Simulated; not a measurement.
Starting geometry of a relaxation of a model of amorphous Zr₄₀O₇₈, as a machine-learned potential (CHGNet) left it. It is a model cell: composition and starting density were chosen by hand, and all elements were melted together. Formal charges leave 4 electrons over.

```
CELL_PARAMETERS angstrom
     11.32249     0.00000     0.00000
      0.00000    11.32249     0.00000
      0.00000     0.00000    11.32249
ATOMIC_POSITIONS crystal
  Zr 0.05617 0.31170 0.51230
  Zr 0.81844 0.12613 0.53582
  Zr 0.63000 0.19790 0.07314
  Zr 0.39138 0.77192 0.49696
  Zr 0.34115 0.15218 0.96868
  Zr 0.58931 0.47898 0.54805
  Zr 0.33595 0.28595 0.61716
  Zr 0.92526 0.86767 0.62102
  Zr 0.58999 0.60460 0.27851
  Zr 0.05592 0.11235 0.76295
  Zr 0.13261 0.77660 0.33239
  Zr 0.79049 0.97551 0.85786
  Zr 0.35050 0.44758 0.06602
  Zr 0.05049 0.55018 0.16926
  Zr 0.19441 0.01264 0.51503
  Zr 0.56904 0.19228 0.40343
  Zr 0.64331 0.77748 0.66549
  Zr 0.40362 0.61240 0.76209
  Zr 0.04740 0.26853 0.05366
  Zr 0.59594 0.63162 0.98911
  Zr 0.07335 0.44759 0.81586
  Zr 0.39818 0.99898 0.25231
  Zr 0.52057 0.04464 0.68379
  Zr 0.94435 0.02401 0.28381
  Zr 0.78449 0.26698 0.77811
  Zr 0.26338 0.89270 0.82555
  Zr 0.13392 0.64577 0.62488
  Zr 0.33951 0.74463 0.11341
  Zr 0.85201 0.77930 0.14141
  Zr 0.52256 0.34484 0.83055
  Zr 0.30050 0.52230 0.38040
  Zr 0.85980 0.60535 0.42103
  Zr 0.81489 0.44187 0.03693
  Zr 0.82099 0.33794 0.31153
  Zr 0.68560 0.87955 0.36667
  Zr 0.14393 0.96717 0.07866
  Zr 0.79289 0.56623 0.76224
  Zr 0.24160 0.24967 0.27843
  Zr 0.52784 0.91683 0.98883
  Zr 0.98681 0.76436 0.88189
  O  0.93088 0.19987 0.38276
  O  0.98000 0.67513 0.05198
  O  0.82190 0.76713 0.75190
  O  0.02347 0.10514 0.13094
  O  0.32666 0.91587 0.00926
  O  0.15928 0.22644 0.64205
  O  0.47459 0.29067 0.01094
  O  0.17602 0.06926 0.91684
  O  0.67989 0.04376 0.99260
  O  0.73049 0.27561 0.46160
  O  0.47542 0.85724 0.16443
  O  0.43956 0.73855 0.94127
  O  0.23095 0.58292 0.08701
  O  0.88047 0.49085 0.20869
  O  0.70394 0.49211 0.37740
  O  0.07350 0.45722 0.63116
  O  0.97013 0.94412 0.80025
  O  0.87594 0.13970 0.86339
  O  0.96470 0.69572 0.28578
  O  0.75156 0.57811 0.58321
  O  0.66195 0.51276 0.12104
  O  0.87444 0.41253 0.83303
  O  0.91651 0.24674 0.64252
  O  0.61660 0.90726 0.80588
  O  0.13571 0.57603 0.33110
  O  0.22313 0.56074 0.78351
  O  0.24213 0.30420 0.02835
  O  0.14138 0.82703 0.95159
  O  0.49519 0.31746 0.51512
  O  0.08997 0.78805 0.72141
  O  0.40536 0.17754 0.31902
  O  0.29713 0.60393 0.54704
  O  0.26097 0.10436 0.15510
  O  0.51493 0.65015 0.60297
  O  0.83368 0.98526 0.42800
  O  0.63166 0.09611 0.54562
  O  0.41525 0.01704 0.84191
  O  0.34351 0.40248 0.24067
  O  0.75647 0.80297 0.52534
  O  0.48411 0.52516 0.40099
  O  0.23838 0.36508 0.46214
  O  0.79136 0.99362 0.67002
  O  0.38017 0.11552 0.58970
  O  0.65606 0.24916 0.24285
  O  0.65826 0.78639 0.04783
  O  0.10017 0.35308 0.20849
  O  0.19295 0.79970 0.50619
  O  0.51447 0.88481 0.59212
  O  0.07347 0.94517 0.38356
  O  0.46218 0.60462 0.13864
  O  0.60965 0.64473 0.79848
  O  0.33929 0.94160 0.41777
  O  0.93245 0.43697 0.43190
  O  0.01234 0.88212 0.17633
  O  0.54327 0.75802 0.38292
  O  0.79291 0.93445 0.22073
  O  0.69208 0.32098 0.94691
  O  0.23764 0.87314 0.20845
  O  0.16065 0.16353 0.41476
  O  0.01134 0.44782 0.00960
  O  0.19988 0.00231 0.69909
  O  0.74374 0.71114 0.28934
  O  0.97427 0.69597 0.53494
  O  0.06856 0.27218 0.86456
  O  0.00642 0.03439 0.58807
  O  0.77493 0.59470 0.94243
  O  0.61138 0.18726 0.77204
  O  0.86585 0.86397 0.97876
  O  0.43755 0.44253 0.68669
  O  0.56867 0.01362 0.32946
  O  0.97701 0.60243 0.79002
  O  0.66723 0.41354 0.71945
  O  0.85934 0.27990 0.11963
  O  0.31853 0.70400 0.32061
  O  0.47928 0.07922 0.08018
  O  0.33647 0.77346 0.70917
  O  0.36580 0.25429 0.80342
  O  0.45708 0.50348 0.91643
```

All values below come from PBE, scalar-relativistic without spin-orbit coupling (plane waves to 420 eV, PAW). Sampling: the zone centre alone; Fermi-Dirac width 0.02 eV; no spin polarisation. The cell may change its volume, not its shape.

Neighbours within Zr-Zr 3.41 Å, Zr-O 2.78 Å, O-O 1.58 Å count as bonded. Two cations that share two anions don't count as bonded, nor two that share one unless they lie closer than Zr-Zr 3.32 Å.

Q: What does the relaxation do?

A: The energy falls by 21 meV/atom in 21 steps, and the largest force component goes from 1.00 to 0.010 eV/Å. The calculation finished and met its thresholds. The volume changes by -2.3 %, to 1417.5 Å³ (the energy change holds a step of up to some meV/atom where a fresh plane-wave basis is taken at the new cell). Stress components of up to 1.0 GPa stay. Mean coordination at one set of cut-offs (metal atoms count anions alone where O, N, F or Cl are present): Zr 6.80 to 6.92, O 3.49 to 3.55. A later run seeded with moments lost them.

Q: How do the atoms move (Å, apart from the cell's own change and a common shift)?

A: 
| atom | dx | dy | dz |
|---|---|---|---|
| O70 | 0.63 | -0.24 | 0.48 |
| O89 | -0.31 | -0.36 | 0.50 |
| O48 | -0.42 | 0.29 | 0.29 |
| O99 | -0.19 | -0.48 | -0.26 |
| O45 | -0.13 | 0.52 | -0.08 |
| O116 | 0.43 | 0.05 | -0.10 |
| O88 | 0.31 | 0.04 | -0.28 |
| O50 | -0.20 | 0.36 | 0.05 |
| Zr8 | -0.20 | 0.18 | -0.29 |
| Zr24 | 0.14 | 0.06 | 0.35 |
| O68 | 0.15 | -0.07 | 0.33 |
| O52 | -0.29 | 0.22 | -0.03 |
| O57 | 0.01 | -0.26 | -0.24 |
| Zr26 | 0.23 | -0.23 | 0.08 |
| Zr2 | -0.16 | 0.28 | 0.06 |
| Zr28 | -0.28 | -0.11 | 0.11 |
| O79 | 0.08 | -0.20 | -0.23 |
| O44 | -0.02 | 0.04 | 0.29 |
| Zr6 | 0.13 | -0.22 | -0.13 |
| O63 | -0.03 | 0.28 | 0.03 |
| Zr1 | -0.21 | 0.15 | 0.12 |
| O94 | 0.09 | 0.04 | 0.26 |
| Zr18 | 0.05 | -0.13 | -0.22 |
| O82 | -0.25 | -0.07 | -0.04 |
| O58 | 0.05 | -0.22 | -0.13 |
| O74 | 0.11 | -0.07 | -0.22 |
| O105 | -0.14 | 0.20 | 0.08 |
| O69 | -0.19 | 0.00 | -0.17 |
| O108 | 0.22 | 0.09 | 0.07 |
| Zr29 | 0.18 | 0.14 | 0.11 |
| O96 | 0.13 | 0.14 | 0.15 |
| O75 | -0.08 | 0.05 | 0.22 |
| O87 | 0.14 | -0.06 | 0.18 |
| O76 | -0.07 | 0.17 | -0.13 |
| O55 | 0.05 | 0.20 | -0.10 |
| O66 | 0.12 | -0.17 | 0.08 |
| Zr40 | 0.21 | 0.01 | 0.07 |
| O53 | -0.03 | -0.17 | -0.15 |
| Zr23 | 0.21 | -0.07 | -0.01 |
| O81 | -0.11 | -0.18 | -0.07 |
| O46 | 0.01 | -0.18 | -0.13 |
| Zr32 | -0.09 | 0.19 | 0.06 |
| Zr12 | 0.00 | -0.21 | -0.05 |
| O41 | -0.18 | 0.11 | 0.01 |
| O67 | -0.03 | 0.08 | -0.19 |
| O102 | -0.01 | 0.14 | -0.15 |
| O101 | 0.00 | -0.11 | 0.17 |
| O51 | -0.17 | 0.02 | -0.11 |
| Zr38 | -0.16 | -0.05 | 0.11 |
| O98 | 0.02 | 0.14 | 0.15 |
| O85 | -0.09 | 0.07 | -0.16 |
| O113 | -0.04 | 0.00 | -0.20 |
| O95 | -0.02 | 0.09 | -0.18 |
| O104 | -0.07 | 0.04 | -0.18 |
| O106 | -0.15 | 0.01 | -0.13 |
| O109 | 0.13 | -0.12 | -0.08 |
| O91 | -0.18 | 0.01 | -0.07 |
| Zr15 | -0.03 | -0.14 | 0.12 |
| O72 | 0.04 | -0.13 | 0.12 |
| O65 | 0.05 | -0.13 | 0.11 |
| Zr16 | -0.10 | 0.05 | -0.14 |
| Zr31 | 0.05 | -0.14 | 0.09 |
| Zr34 | -0.01 | 0.16 | -0.03 |
| Zr36 | -0.03 | 0.11 | 0.11 |
| Zr7 | -0.01 | -0.16 | 0.02 |
| Zr21 | 0.08 | 0.03 | 0.13 |
| O83 | 0.07 | -0.09 | 0.10 |
| Zr19 | -0.02 | -0.13 | -0.08 |
| Zr20 | -0.10 | 0.06 | -0.09 |
| Zr14 | 0.15 | 0.02 | 0.02 |
| O103 | 0.08 | 0.05 | 0.12 |
| Zr9 | -0.03 | 0.11 | -0.10 |
| Zr33 | 0.07 | 0.11 | -0.06 |
| O43 | -0.11 | -0.04 | -0.09 |
| O93 | -0.06 | 0.13 | 0.04 |
| O61 | 0.01 | 0.12 | -0.07 |
| O71 | -0.12 | -0.04 | 0.06 |
| O80 | 0.06 | -0.03 | -0.12 |
| O111 | 0.10 | 0.09 | 0.00 |
| O86 | -0.03 | -0.12 | -0.05 |
| Zr25 | 0.09 | -0.03 | 0.08 |
| Zr11 | 0.01 | -0.12 | 0.04 |
| O77 | 0.11 | 0.02 | -0.05 |
| O110 | -0.02 | 0.06 | -0.10 |
| O114 | 0.02 | -0.09 | 0.07 |
| O115 | 0.08 | 0.06 | 0.06 |
| Zr17 | -0.01 | -0.09 | -0.06 |
| O62 | 0.07 | 0.09 | 0.03 |
| O73 | -0.01 | 0.11 | -0.01 |
| O42 | -0.10 | -0.05 | 0.00 |
| Zr3 | 0.09 | -0.02 | -0.05 |
| O64 | -0.04 | -0.09 | -0.03 |
| O56 | 0.07 | 0.05 | 0.05 |
| Zr13 | 0.05 | -0.08 | -0.01 |
| Zr39 | -0.07 | 0.06 | 0.02 |
| O90 | -0.06 | 0.04 | -0.07 |
| Zr35 | -0.03 | 0.09 | -0.01 |
| O49 | 0.05 | -0.01 | -0.07 |
| Zr27 | 0.01 | 0.02 | 0.09 |
| O78 | -0.08 | -0.04 | -0.01 |
| Zr37 | 0.08 | -0.01 | -0.03 |
| O100 | 0.08 | -0.04 | -0.01 |
| O92 | 0.00 | 0.01 | 0.09 |
| O59 | 0.02 | -0.05 | 0.07 |
| O54 | 0.03 | -0.03 | -0.07 |
| O112 | 0.07 | -0.02 | 0.02 |
| O84 | 0.05 | 0.04 | -0.02 |
| Zr4 | 0.07 | -0.01 | -0.02 |
| Zr30 | 0.06 | -0.02 | -0.01 |
| O97 | -0.03 | 0.06 | 0.00 |
| Zr22 | -0.06 | 0.00 | -0.01 |
| O118 | -0.01 | -0.01 | -0.06 |
| Zr10 | 0.01 | -0.05 | -0.01 |
| O107 | 0.00 | -0.04 | 0.02 |
| O60 | 0.01 | -0.04 | 0.02 |
| O47 | 0.01 | -0.04 | -0.01 |
| Zr5 | -0.02 | -0.03 | -0.02 |
| O117 | 0.00 | -0.02 | -0.02 |
